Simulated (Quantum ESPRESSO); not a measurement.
Quantum ESPRESSO run on AlAsPt5 (P4/mmm, 7 atoms in the cell): self-consistent single point

Level of theory: PBEsol, GBRV 1.5 ultrasoft (PBESOL) pseudopotentials (plane waves; Quantum ESPRESSO 7.5).

This input was run:

```fortran
&CONTROL
   calculation = 'scf'
   prefix = 'alaspt5'
   outdir = './out'
   pseudo_dir = './'
   tprnfor = .true.
   tstress = .true.
/
&SYSTEM
   ibrav = 0
   nat = 7
   ntyp = 3
   ecutwfc = 40
   ecutrho = 320
   occupations = 'smearing'
   smearing = 'fermi-dirac'
   degauss = 0.0099958
/
&ELECTRONS
   conv_thr = 1e-10
   mixing_beta = 0.5
/
ATOMIC_SPECIES
Al    26.9815  al_pbesol_v1.uspp.F.UPF
As    74.9216  as_pbesol_v1.uspp.F.UPF
Pt   195.0840  pt_pbesol_v1.4.uspp.F.UPF
CELL_PARAMETERS {angstrom}
   3.9505500000     0.0000000000     0.0000000000
   0.0000000000     3.9505500000     0.0000000000
   0.0000000000     0.0000000000     7.0229800000
ATOMIC_POSITIONS {alat}
Al    0.5000000000    0.5000000000    0.0000000000
As    0.0000000000    0.0000000000    0.8888610447
Pt    0.0000000000    0.5000000000    0.4844470466
Pt    0.0000000000    0.5000000000    1.2932750428
Pt    0.5000000000    0.0000000000    0.4844470466
Pt    0.5000000000    0.0000000000    1.2932750428
Pt    0.0000000000    0.0000000000    0.0000000000
K_POINTS {automatic}
6 6 3  0 0 0
```

Log, with long lists cut:

```
     Message from routine setup:
     using ibrav=0 with symmetry is DISCOURAGED, use correct ibrav instead
     G-vector sticks info
     --------------------
     sticks:   dense  smooth     PW     G-vecs:    dense   smooth      PW
     Sum        1425     709    213                71595    25209    4193

     bravais-lattice index     =            0
     lattice parameter (alat)  =       7.4655  a.u.
     unit-cell volume          =     739.6617 (a.u.)^3
     number of atoms/cell      =            7
     number of atomic types    =            3
     number of electrons       =        88.00
     number of Kohn-Sham states=           53
     kinetic-energy cutoff     =      40.0000  Ry
     charge density cutoff     =     320.0000  Ry
     scf convergence threshold =      1.0E-10
     mixing beta               =       0.5000
     number of iterations used =            8  plain     mixing
     Exchange-correlation= SLA  PW   PSX  PSC
                           (   1   4  10   8   0   0   0)

     crystal axes: (cart. coord. in units of alat)
               a(1) = (   1.000000   0.000000   0.000000 )
               a(2) = (   0.000000   1.000000   0.000000 )
               a(3) = (   0.000000   0.000000   1.777722 )

     reciprocal axes: (cart. coord. in units 2 pi/alat)
               b(1) = (  1.000000  0.000000  0.000000 )
               b(2) = (  0.000000  1.000000  0.000000 )
               b(3) = (  0.000000  0.000000  0.562518 )

     ./al_pbesol_v1.uspp.F.UPF
     Pseudo is Ultrasoft + core correction, Zval =  3.0
     Using radial grid of  893 points,  3 beta functions with:
     Q(r) pseudized with  8 coefficients,  rinner =    0.900   0.900   0.900
                                                       0.900   0.900

     ./as_pbesol_v1.uspp.F.UPF
     Pseudo is Ultrasoft + core correction, Zval =  5.0
     Using radial grid of  875 points,  6 beta functions with:
     Q(r) pseudized with  8 coefficients,  rinner =    1.300   1.300   1.300
                                                       1.300   1.300

     ./pt_pbesol_v1.4.uspp.F.UPF
     Pseudo is Ultrasoft + core correction, Zval = 16.0
     Using radial grid of  985 points,  6 beta functions with:
     Q(r) pseudized with  8 coefficients,  rinner =    1.300   1.300   1.300
                                                       1.300   1.300

     atomic species   valence    mass     pseudopotential
     Al                3.00    26.98150     Al( 1.00)
     As                5.00    74.92160     As( 1.00)
     Pt               16.00   195.08400     Pt( 1.00)

     16 Sym. Ops., with inversion, found

   Cartesian axes

     site n.     atom                  positions (alat units)
         1        Al     tau(   1) = (   0.5000000   0.5000000   0.0000000  )
         2        As     tau(   2) = (   0.0000000   0.0000000   0.8888610  )
         3        Pt     tau(   3) = (   0.0000000   0.5000000   0.4844470  )
         4        Pt     tau(   4) = (   0.0000000   0.5000000   1.2932750  )
         5        Pt     tau(   5) = (   0.5000000   0.0000000   0.4844470  )
         6        Pt     tau(   6) = (   0.5000000   0.0000000   1.2932750  )
         7        Pt     tau(   7) = (   0.0000000   0.0000000   0.0000000  )

     number of k points=    20  Fermi-Dirac smearing, width (Ry)=  0.0100
                       cart. coord. in units 2pi/alat
        k(    1) = (   0.0000000   0.0000000   0.0000000), wk =   0.0185185
        k(    2) = (   0.0000000   0.0000000   0.1875059), wk =   0.0370370
        k(    3) = (   0.0000000   0.1666667   0.0000000), wk =   0.0740741
   [... 17 lines left out ...]

     Dense  grid:    71595 G-vectors     FFT dimensions: (  45,  45,  75)

     Smooth grid:    25209 G-vectors     FFT dimensions: (  32,  32,  54)

     Initial potential from superposition of free atoms

     starting charge      85.4974, renormalised to      88.0000

     negative rho (up, down):  9.292E-01 0.000E+00

     Self-consistent Calculation

     iteration #  1     ecut=    40.00 Ry     beta= 0.50
     Davidson diagonalization with overlap
     ethr =  1.00E-02,  avg # of iterations =  2.4

     negative rho (up, down):  8.606E-01 0.000E+00

     total energy              =   -1097.30517255 Ry
     estimated scf accuracy    <       6.67241053 Ry

     iteration #  2     ecut=    40.00 Ry     beta= 0.50
     Davidson diagonalization with overlap
     ethr =  7.58E-03,  avg # of iterations =  2.0

     negative rho (up, down):  8.737E-01 0.000E+00

     total energy              =   -1099.34016142 Ry
     estimated scf accuracy    <       1.94051534 Ry

     iteration #  3     ecut=    40.00 Ry     beta= 0.50
     Davidson diagonalization with overlap
     ethr =  2.21E-03,  avg # of iterations =  2.0

     negative rho (up, down):  8.686E-01 0.000E+00

     total energy              =   -1099.66072212 Ry
     estimated scf accuracy    <       0.03131997 Ry

   [... 7 blocks of this kind left out ...]

     iteration # 11     ecut=    40.00 Ry     beta= 0.50
     Davidson diagonalization with overlap
     ethr =  1.53E-10,  avg # of iterations =  2.0

     negative rho (up, down):  8.666E-01 0.000E+00

     total energy              =   -1099.67103785 Ry
     estimated scf accuracy    <          1.4E-09 Ry

     iteration # 12     ecut=    40.00 Ry     beta= 0.50
     Davidson diagonalization with overlap
     ethr =  1.57E-12,  avg # of iterations =  3.9

     negative rho (up, down):  8.666E-01 0.000E+00

     End of self-consistent calculation

          k = 0.0000 0.0000 0.0000 (  3171 PWs)   bands (ev):

   -34.8725 -34.8725 -34.8446 -34.8446 -34.7601 -34.7175 -34.6698 -34.6442
   -34.5418 -34.5418 -34.5325 -34.5325 -34.5041 -34.5041 -34.4931   4.5042
     9.0414   9.3362  11.7934  11.9708  11.9708  12.0598  12.2721  12.5213
    12.5332  12.6871  12.7377  12.7377  15.1966  15.1966  15.3395  15.6764
    15.8842  15.8842  16.0206  16.1482  16.6776  16.9540  16.9540  17.0669
    17.0671  17.3701  17.3701  18.3940  18.4125  19.2940  20.2160  22.8161
    22.8161  22.9650  23.4220  23.5376  23.5376

          k = 0.0000 0.0000 0.1875 (  3179 PWs)   bands (ev):

   -34.8701 -34.8701 -34.8472 -34.8472 -34.7762 -34.6962 -34.6683 -34.6458
   -34.5408 -34.5408 -34.5338 -34.5338 -34.5037 -34.5037 -34.4983   4.6004
     8.1407  10.0506  11.7123  11.7520  11.7520  12.3436  12.4253  12.5974
    12.6482  12.7963  13.3300  13.3300  14.9250  14.9250  15.0304  15.3640
    15.4883  15.5698  15.5698  16.1070  16.1070  16.4483  16.9502  17.0370
    17.6827  18.0089  18.3957  18.4108  19.1138  19.1138  20.9089  21.2892
    21.2892  22.9234  22.9922  24.9064  24.9064

   [... 18 blocks of this kind left out ...]

     the Fermi energy is    18.2464 ev

!    total energy              =   -1099.67103785 Ry
     estimated scf accuracy    <          4.4E-11 Ry
     smearing contrib. (-TS)   =      -0.00743910 Ry
     internal energy E=F+TS    =   -1099.66359875 Ry

     The total energy is F=E-TS. E is the sum of the following terms:
     one-electron contribution =    -227.53618670 Ry
     hartree contribution      =     180.64762471 Ry
     xc contribution           =    -319.24907091 Ry
     ewald contribution        =    -733.52596584 Ry

     convergence has been achieved in  12 iterations

     negative rho (up, down):  8.666E-01 0.000E+00

     Forces acting on atoms (cartesian axes, Ry/au):

     atom    1 type  1   force =     0.00000000    0.00000000    0.00000000
     atom    2 type  2   force =     0.00000000    0.00000000    0.00000000
     atom    3 type  3   force =     0.00000000    0.00000000   -0.00218589
     atom    4 type  3   force =     0.00000000    0.00000000    0.00218589
     atom    5 type  3   force =     0.00000000    0.00000000   -0.00218589
     atom    6 type  3   force =     0.00000000    0.00000000    0.00218589
     atom    7 type  3   force =     0.00000000    0.00000000    0.00000000

     Total force =     0.004372     Total SCF correction =     0.000063

     negative rho (up, down):  8.666E-01 0.000E+00
          total   stress  (Ry/bohr**3)                   (kbar)     P=      -37.51
  -0.00026207   0.00000000   0.00000000          -38.55        0.00        0.00
   0.00000000  -0.00026207   0.00000000            0.00      -38.55        0.00
   0.00000000   0.00000000  -0.00024085            0.00        0.00      -35.43

   JOB DONE.
```

The run converged in 12 iterations.

The starting cell comes from a database of computed structures (which also holds hypothetical and non-ambient phases and stackings), without a prior relaxation at this level. Spin polarisation is off. With a pressure of about -4 GPa the cell is away from its equilibrium volume at this level.

Cost on one core of a shared machine: roughly 90 s.
